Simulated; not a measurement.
Cl on the 1x1 (100) surface of rock-salt TiC (cut with top plane C + Ti), one in a 2x2 cell, started at the site 'bridge C-Ti (span 2.2 Å)'

Host crystal: rock-salt TiC, a metal or without a clear band gap (PBE).

All values below come from r2SCAN, at the PBE geometry (plane waves to 500 eV, PAW).

Model: 33-atom slab, 6.6 Å thick at the start under the adsorbate (thin: gaps and levels are the slab's own), 5x5x1 mesh, Fermi-Dirac 0.1 eV, dipole correction, single point; on the structure that PBE left under its start's symmetry; no spin, no spin-orbit, no U, no dispersion correction. At the end it is bonded to Ti. In PBE it is, or lies within 0.03 eV of, the lowest of the starts that converged; the order may differ at this level.

```json
{
  "adsorption energy against ½ Cl2(g) at the same level": "-1.14 eV",
  "work_function_of_the_top_face": "6.58 eV",
  "change_of_the_work_function": "2.07 eV",
  "change_of_the_step_from_the_bottom_to_the_top_vacuum_level_against_the_clean_slab": "1.98 eV",
  "height of the binding atom over the mean of the host atoms within 0.3 Å of the top one": "2.484 Å",
  "nearest_host_atoms_of_the_binding_atom": "Ti at 2.30 Å, C at 3.30 Å, C at 3.30 Å",
  "note": "in the relaxation the adsorbate left its starting site by 1.1 Å",
  "cost": "very roughly 5 core-minutes"
}
```

A negative adsorption energy means that the adsorbate is more stable on the surface than in its reference.
